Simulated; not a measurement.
Start of a relaxation of Ga(As,Bi) alloy cell Bi3Ga8As5 (zinc blende start), prepared with a machine-learned potential:

```
CELL_PARAMETERS angstrom
      0.00000     5.98754     5.98754
      5.98754     0.00000     5.98754
      6.00773     6.00773    -0.02019
ATOMIC_POSITIONS crystal
  Ga 0.99303 0.98919 0.02859
  Ga 0.02099 0.98035 0.47767
  Ga 0.99776 0.49776 0.00673
  Ga 0.02099 0.52099 0.47767
  Ga 0.48919 0.98919 0.02859
  Ga 0.50964 0.00964 0.47108
  Ga 0.48919 0.49303 0.02859
  Ga 0.48035 0.52099 0.47767
  As 0.12537 0.12883 0.12043
  Bi 0.11723 0.12628 0.63021
  As 0.12537 0.62537 0.12043
  As 0.12169 0.62169 0.63493
  As 0.62781 0.12781 0.11656
  Bi 0.62628 0.12628 0.63021
  As 0.62883 0.62537 0.12043
  Bi 0.62628 0.61723 0.63021
```

All values below come from PBE (plane waves to 420 eV, PAW). Spin–orbit coupling is left out. Its k-point mesh 4×4×4, Fermi–Dirac width 0.01 eV.

Held fixed: nothing of the cell; free forces relaxed under 0.03 eV/Å.

Q: What does it relax into, and how much energy is released?

A: The energy falls by 0.166 eV, and the end has space group R3m, which the start had and the run cannot lower.

```
CELL_PARAMETERS angstrom
      0.00000     6.01165     6.01165
      6.01165     0.00000     6.01165
      6.02624     6.02624    -0.01460
ATOMIC_POSITIONS crystal
  Ga 0.99498 0.99260 0.01982
  Ga 0.01447 0.98605 0.48502
  Ga 0.99801 0.49801 0.00597
  Ga 0.01447 0.51447 0.48502
  Ga 0.49260 0.99260 0.01982
  Ga 0.50824 0.00824 0.47527
  Ga 0.49260 0.49498 0.01982
  Ga 0.48605 0.51447 0.48502
  As 0.12567 0.12298 0.12569
  Bi 0.12346 0.12504 0.62647
  As 0.12567 0.62567 0.12569
  As 0.12472 0.62472 0.62584
  As 0.62602 0.12602 0.12195
  Bi 0.62504 0.12504 0.62647
  As 0.62298 0.62567 0.12569
  Bi 0.62504 0.62346 0.62647
```
